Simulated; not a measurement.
Take CdI₂ in the CdI2 type structure (space group P-3m1, No. 164; a = 4.242 Å, c = 6.825 Å; layered, stacked along the Cartesian z axis) as the base.

(Cell as relaxed with PBE-D3(BJ).)

Levels (PAW, earlier PAW set): PBE-D3(BJ) (420 eV, no SOC); PBEsol-D3(BJ) (420 eV, spin-orbit coupling left out).

Each level relaxes its own structure.

| base | PBE-D3(BJ) | PBEsol-D3(BJ) |
|---|---|---|
| volume per atom | 35.46 Å³ | 32.62 Å³ |
| lattice parameter a | 4.242 Å | 4.153 Å |
| band gap | 2.30 eV | 2.17 eV |

Now apply this change: a free-standing slab of 4 layers (12 atoms, 3 a layer) is cut normal to the stacking axis, with 15 Å of vacuum and the in-plane cell relaxed.

```json
[
 {"quantity": "shortest interatomic distance", "PBE-D3(BJ)": "2.999 Å", "PBEsol-D3(BJ)": "2.946 Å"},
 {"quantity": "excess energy per area of both faces (slab less bulk energy over the cell's area: twice a surface energy)", "PBE-D3(BJ)": "0.23 J/m²", "PBEsol-D3(BJ)": "0.39 J/m²"},
 {"quantity": "thickness between the outermost nuclei", "PBE-D3(BJ)": "23.96 Å", "PBEsol-D3(BJ)": "23.13 Å"},
 {"quantity": "in-plane lattice parameter a", "PBE-D3(BJ)": "4.243 Å", "PBEsol-D3(BJ)": "4.152 Å"}
]
```

PBE-D3(BJ)'s shortest interatomic distance lies 0.053 Å above PBEsol-D3(BJ)'s (1.8 %); PBE-D3(BJ)'s excess energy per area of both faces lies 0.16 J/m² below PBEsol-D3(BJ)'s; PBE-D3(BJ)'s thickness between the outermost nuclei lies 0.837 Å above PBEsol-D3(BJ)'s; PBE-D3(BJ)'s in-plane lattice parameter a lies 0.091 Å above PBEsol-D3(BJ)'s. Neither level is exact; PBEsol-D3(BJ) is the comparison here, not a measurement.

The excess energy carries the mismatch between the slab's and the bulk's meshes. With I present, leaving out spin-orbit coupling can change the band edges. Stability against distortions was not tested.
